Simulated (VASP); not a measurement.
# MgO: energy against volume

MgO (rock salt, Fm-3m, 9.327 Å³/atom and stress up to 0.24 GPa in the unstrained cell, whose size was set and not relaxed, cube axes along x, y and z) under an equal strain ε along all three axes. PBEsol in VASP (plane waves, PAW), 600 eV, 12×12×12 Γ-centred mesh, Gaussian smearing 0.05 eV; ions are relaxed, or left where forces stay under 0.02 eV/Å, within the symmetry of each cell.

Here V stands for volume and E for E less E0.

| volume (Å³/atom) | E less E0 (meV/atom) | pressure (GPa) |
|---|---|---|
| 8.779 | 18.45 | 10.79 |
| 8.914 | 10.28 | 7.75 |
| 9.050 | 4.58 | 4.91 |
| 9.188 | 1.20 | 2.25 |
| 9.327 | 0.00 | -0.24 |
| 9.468 | 0.92 | -2.57 |
| 9.610 | 3.88 | -4.74 |
| 9.753 | 8.73 | -6.77 |
| 9.898 | 15.42 | -8.67 |
| 10.192 | ? | ? |

Taking the third-order Birch-Murnaghan form, a cubic in V^(-2/3) for E over the 9 complete rows: With u = V^(-2/3) - 0.226, the rows have u = 0.008983, 0.006605, 0.004268, 0.001957, -0.000314, -0.002560, -0.004766, -0.006934, -0.009079. Least squares gives E = 0.035 + 179.37·u + 207291·u² + 97103·u³. Residuals (row less fit): 0.006, -0.011, -0.004, 0.019, 0.001, -0.013, 0.002, 0.004, 0.000; standard error 0.012 (degrees of freedom: 5). Its minimum lies at u = -0.000433, so V0 = (0.225567)^(-3/2) = 9.334. There d²E/du² = 414300 and d³E/du³ = 582600, so B0 = (4/9) × 9.334^(-7/3) × 414300 × 0.160218 = 161 GPa (the last factor turns the table's units into GPa).

Task: Predict the withheld E at V = 10.192 from the fit, and compare with the calculation.

Result: u = -0.013271, so E = 0.035 + 179.37 × (-0.013271) + 207291 × (-0.013271)² + 97103 × (-0.013271)³ = 33.936 meV/atom. The calculation gives 33.93 meV/atom, 0.006 meV/atom below the prediction (0.0 % of the range of E in the table). The row lies outside the fitted rows, so this is an extrapolation. From the scatter of the fitted rows alone, a prediction at this place has a standard error of 0.049 meV/atom, so the miss is 0.1 times that.

Other structures, which can take over under pressure, weren't tried. The same form fitted to the pressure column gives B0' = 4.2. The pressures are computed from the stress and lie a few tenths of a GPa below those from the slope of E, as Pulay stress from the finite plane-wave basis does, so they cross zero at a smaller volume than V0. Rows are the converged runs of the series near zero and its far end; series whose fitted rows scatter by over a few per cent of the range, as at a crossing or softening among them, aren't shown in this form.
